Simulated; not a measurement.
Start from TaC in the rock salt structure (space group Fm-3m, No. 225; a = 4.462 Å; relaxed with 0.1 eV smearing). Axes: x, y, z lie along the cube axes.

All numbers come from an electronic-structure code, r2SCAN, PAW, cutoff 500 eV, no spin-orbit coupling.

For the base:

```
Property    Value
--------  -------
Pressure  0.0 GPa
```

Modification: compressive biaxial strain of 3.41 % in the plane normal to [001], as in epitaxy on a mismatched substrate; the out-of-plane cell vector and the atoms relax.

Task: Predict the new pressure.

Result: The pressure (mean of the normal stresses, compression positive) goes from zero to 23.4 GPa.

Stability against distortions was not tested. All final runs are without spin polarisation. An odd electron count without spin: TaC.
